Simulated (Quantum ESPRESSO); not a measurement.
# Input and output of a self-consistent single point for InAgSe₂ (I-42d, 8 atoms in the cell) (Quantum ESPRESSO)

Computed with PBE, GBRV 1.5 ultrasoft (PBE) pseudopotentials (plane waves; Quantum ESPRESSO).

The input file:

```fortran
&CONTROL
   calculation = 'scf',
   prefix = 'InAgSe2',
   outdir = './out',
   pseudo_dir = './',
   tprnfor = .true.,
   tstress = .true.,
/
&SYSTEM
   ibrav = 0,
   nat = 8,
   ntyp = 3,
   ecutwfc = 40,
   ecutrho = 320,
   occupations = 'smearing',
   smearing = 'marzari-vanderbilt',
   degauss = 0.0073499,
/
&ELECTRONS
   conv_thr = 1.0d-10,
   mixing_beta = 0.5,
/
ATOMIC_SPECIES
In   114.8180  in_pbe_v1.4.uspp.F.UPF
Ag   107.8682  ag_pbe_v1.4.uspp.F.UPF
Se    78.9710  se_pbe_v1.uspp.F.UPF
ATOMIC_POSITIONS {bohr}
In    5.797415189    0.000000000    5.633845220
In    0.000000000    0.000000000   11.267690439
Ag    0.000000000    0.000000000    0.000000000
Ag    0.000000000    5.797415189    5.633845220
Se    2.898707594    2.827399387    8.450767830
Se    8.624814576    2.898707594    2.816922610
Se    2.898707594    2.970015801   -2.816922610
Se   -2.827399387    2.898707594   14.084613049
K_POINTS {automatic}
5 5 5  0 0 0
CELL_PARAMETERS {angstrom}
  -3.067860000     3.067860000     5.962605000
   3.067860000    -3.067860000     5.962605000
   3.067860000     3.067860000    -5.962605000
```

Output (repeated stretches shortened):

```
     Message from routine setup:
     using ibrav=0 with symmetry is DISCOURAGED, use correct ibrav instead
     G-vector sticks info
     --------------------
     sticks:   dense  smooth     PW     G-vecs:    dense   smooth      PW
     Sum        4703    2349    669               146269    51673    7897

     bravais-lattice index     =            0
     lattice parameter (alat)  =      13.9349  a.u.
     unit-cell volume          =    1514.8293 (a.u.)^3
     number of atoms/cell      =            8
     number of atomic types    =            3
     number of electrons       =        88.00
     number of Kohn-Sham states=           53
     kinetic-energy cutoff     =      40.0000  Ry
     charge density cutoff     =     320.0000  Ry
     scf convergence threshold =      1.0E-10
     mixing beta               =       0.5000
     number of iterations used =            8  plain     mixing
     Exchange-correlation= SLA  PW   PBE  PBE
                           (   1   4   3   4   0   0   0)

     crystal axes: (cart. coord. in units of alat)
               a(1) = (  -0.416036   0.416036   0.808596 )
               a(2) = (   0.416036  -0.416036   0.808596 )
               a(3) = (   0.416036   0.416036  -0.808596 )

     reciprocal axes: (cart. coord. in units 2 pi/alat)
               b(1) = (  0.000000  1.201818  0.618356 )
               b(2) = (  1.201818  0.000000  0.618356 )
               b(3) = (  1.201818  1.201818  0.000000 )

     ./in_pbe_v1.4.uspp.F.UPF
     Pseudo is Ultrasoft + core correction, Zval = 13.0
     Using radial grid of  889 points,  6 beta functions with:
     Q(r) pseudized with  6 coefficients,  rinner =    1.400   1.400   1.400
                                                       1.400   1.400

     ./ag_pbe_v1.4.uspp.F.UPF
     Pseudo is Ultrasoft + core correction, Zval = 19.0
     Using radial grid of  887 points,  6 beta functions with:
     Q(r) pseudized with  6 coefficients,  rinner =    1.300   1.300   1.300
                                                       1.300   1.300

     ./se_pbe_v1.uspp.F.UPF
     Pseudo is Ultrasoft + core correction, Zval =  6.0
     Using radial grid of  877 points,  6 beta functions with:
     Q(r) pseudized with  8 coefficients,  rinner =    1.300   1.300   1.300
                                                       1.300   1.300

     atomic species   valence    mass     pseudopotential
     In               13.00   114.81800     In( 1.00)
     Ag               19.00   107.86820     Ag( 1.00)
     Se                6.00    78.97100     Se( 1.00)

      8 Sym. Ops. (no inversion) found ( 4 have fractional translation)

   Cartesian axes

     site n.     atom                  positions (alat units)
         1        In     tau(   1) = (   0.4160362   0.0000000   0.4042981  )
         2        In     tau(   2) = (   0.0000000   0.0000000   0.8085961  )
         3        Ag     tau(   3) = (   0.0000000   0.0000000   0.0000000  )
         4        Ag     tau(   4) = (   0.0000000   0.4160362   0.4042981  )
         5        Se     tau(   5) = (   0.2080181   0.2029009   0.6064471  )
         6        Se     tau(   6) = (   0.6189371   0.2080181   0.2021490  )
         7        Se     tau(   7) = (   0.2080181   0.2131354  -0.2021490  )
         8        Se     tau(   8) = (  -0.2029009   0.2080181   1.0107452  )

     number of k points=    18  Marzari-Vanderbilt smearing, width (Ry)=  0.0073
                       cart. coord. in units 2pi/alat
        k(    1) = (   0.0000000   0.0000000   0.0000000), wk =   0.0160000
        k(    2) = (   0.2403637   0.2403637   0.0000000), wk =   0.0640000
        k(    3) = (   0.4807274   0.4807274   0.0000000), wk =   0.0640000
   [... 15 lines left out ...]

     Dense  grid:   146269 G-vectors     FFT dimensions: (  80,  80,  80)

     Smooth grid:    51673 G-vectors     FFT dimensions: (  60,  60,  60)

     Initial potential from superposition of free atoms

     starting charge      83.9996, renormalised to      88.0000

     Self-consistent Calculation

     iteration #  1     ecut=    40.00 Ry     beta= 0.50
     Davidson diagonalization with overlap
     ethr =  1.00E-02,  avg # of iterations =  4.1

     total energy              =    -985.15263950 Ry
     estimated scf accuracy    <      76.20931541 Ry

     iteration #  2     ecut=    40.00 Ry     beta= 0.50
     Davidson diagonalization with overlap
     ethr =  1.00E-02,  avg # of iterations =  3.6

     total energy              =   -1025.31117615 Ry
     estimated scf accuracy    <     107.19222558 Ry

     iteration #  3     ecut=    40.00 Ry     beta= 0.50
     Davidson diagonalization with overlap
     ethr =  1.00E-02,  avg # of iterations =  3.3

     total energy              =   -1033.69007111 Ry
     estimated scf accuracy    <      10.20716905 Ry

   [... 11 blocks of this kind left out ...]

     iteration # 15     ecut=    40.00 Ry     beta= 0.50
     Davidson diagonalization with overlap
     ethr =  5.32E-12,  avg # of iterations =  2.6

     total energy              =   -1032.84997223 Ry
     estimated scf accuracy    <          3.6E-10 Ry

     iteration # 16     ecut=    40.00 Ry     beta= 0.50
     Davidson diagonalization with overlap
     ethr =  4.13E-13,  avg # of iterations =  3.3

     End of self-consistent calculation

          k = 0.0000 0.0000 0.0000 (  6467 PWs)   bands (ev):

   -84.2790 -84.2790 -47.7896 -47.7891 -47.7731 -47.7731 -47.7728 -47.7728
    -8.3667  -8.3644  -8.3644  -8.1430  -8.1235  -8.1235  -8.0565  -8.0466
    -8.0424  -8.0270  -6.8843  -5.7485  -5.7485  -5.7306   0.1387   1.4234
     2.2505   2.3042   2.5337   2.5337   2.6449   2.8066   2.8066   2.8222
     3.2397   3.2397   3.2867   3.3402   3.4985   4.0906   4.4465   4.5788
     4.5788   6.2378   6.2378   6.3597   6.3866   8.9260   9.2299  10.7540
    10.7540  10.8678  11.3779  11.3779  11.4089

          k = 0.2404 0.2404 0.0000 (  6451 PWs)   bands (ev):

   -84.2790 -84.2790 -47.7896 -47.7890 -47.7731 -47.7730 -47.7728 -47.7727
    -8.3697  -8.3696  -8.3469  -8.1579  -8.1400  -8.1262  -8.0534  -8.0444
    -8.0427  -8.0284  -6.7276  -5.8511  -5.8055  -5.7385   0.2714   1.1810
     2.1790   2.3110   2.4282   2.4374   2.5259   2.7574   2.8894   3.0406
     3.0655   3.2243   3.3280   3.6971   3.9015   3.9809   4.3572   4.8060
     4.8856   5.0180   5.9833   6.1491   7.6640   9.0691   9.7664  10.0006
    10.7380  10.9283  11.1556  11.7427  11.7571

   [... 16 blocks of this kind left out ...]

     the Fermi energy is     6.3413 ev

!    total energy              =   -1032.84997223 Ry
     estimated scf accuracy    <          7.2E-12 Ry
     smearing contrib. (-TS)   =       0.00020549 Ry
     internal energy E=F+TS    =   -1032.85017771 Ry

     The total energy is F=E-TS. E is the sum of the following terms:
     one-electron contribution =    -579.71830927 Ry
     hartree contribution      =     327.11336304 Ry
     xc contribution           =    -252.45372757 Ry
     ewald contribution        =    -527.79150391 Ry

     convergence has been achieved in  16 iterations

     Forces acting on atoms (cartesian axes, Ry/au):

     atom    1 type  1   force =     0.00000000    0.00000000    0.00000000
     atom    2 type  1   force =     0.00000000    0.00000000    0.00000000
     atom    3 type  2   force =     0.00000000    0.00000000    0.00000000
     atom    4 type  2   force =    -0.00000000   -0.00000000    0.00000000
     atom    5 type  3   force =     0.00000000    0.00637084    0.00000000
     atom    6 type  3   force =     0.00637084    0.00000000    0.00000000
     atom    7 type  3   force =     0.00000000   -0.00637084    0.00000000
     atom    8 type  3   force =    -0.00637084    0.00000000    0.00000000

     Total force =     0.012742     Total SCF correction =     0.000001

          total   stress  (Ry/bohr**3)                   (kbar)     P=       10.84
   0.00007520   0.00000000  -0.00000000           11.06        0.00       -0.00
   0.00000000   0.00007520  -0.00000000            0.00       11.06       -0.00
  -0.00000000  -0.00000000   0.00007070           -0.00       -0.00       10.40

   JOB DONE.
```

The run converged in 16 iterations.

The starting cell comes from a database of computed structures (which also holds hypothetical and non-ambient phases and stackings), without a prior relaxation at this level. The run gives no clean gap (levels at the Fermi energy touch, overlap or are partly filled at this smearing), which alone does not show that the compound is a metal.

Cost on one core of a shared machine: roughly 7 min.
